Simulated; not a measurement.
## BaZrO3 under a change: biaxial strain +1.20 %, plane normal [001], relaxed out of plane

The reference is BaZrO$_{3}$ in the cubic perovskite structure (space group Pm-3m, No. 221; a = 4.2272 Å). Axes: x, y, z lie along the cube axes.

It is then changed as follows: biaxial strain +1.20 %, plane normal [001], relaxed out of plane (Cartesian); in-plane vectors clamped, the third vector and the atoms free.

Level of theory: plane-wave PAW DFT at the PBE level (unnamed code 420 eV), without spin-orbit coupling. Settings: 8×8×8 k-points, 0.05 eV Fermi–Dirac smearing.

```tsv
quantity	base	changed	shift
volume per atom	15.11 Å³	15.38 Å³	+0.27 Å³
space group	Pm-3m (No. 221)	P4/mmm (No. 123)	–
shortest interatomic distance	2.114 Å	2.100 Å	-0.0132 Å
energy relative to the base (free energy F)	0 meV/atom	+4.2 meV/atom	+4.2 meV/atom
band gap	3.18 eV	3.08 eV	-0.10 eV
gap character	–	indirect, A → Γ	–
smallest direct gap	3.40 eV	3.31 eV	-0.09 eV
electron mass	–	2.8 mₑ out of plane, 0.37 mₑ in plane (at Γ)	–
out-of-plane strain	–	-0.62 %	–
ratio −ε⊥/ε∥	–	0.52	–
```

Final structure (turned so that z lies along the plane normal):

```
CELL_PARAMETERS angstrom
      4.27789     0.00000     0.00000
      0.00000     4.27789     0.00000
      0.00000     0.00000     4.20078
ATOMIC_POSITIONS crystal
  Ba 0.00000 0.00000 0.00000
  Zr 0.50000 0.50000 0.50000
  O  0.50000 0.00000 0.50000
  O  0.00000 0.50000 0.50000
  O  0.50000 0.50000 0.00000
```

Masses are band curvatures over ±0.01 Å⁻¹ around the edge. Whether these cells are dynamically stable was not tested. k-point labels follow each cell's own Brillouin zone.
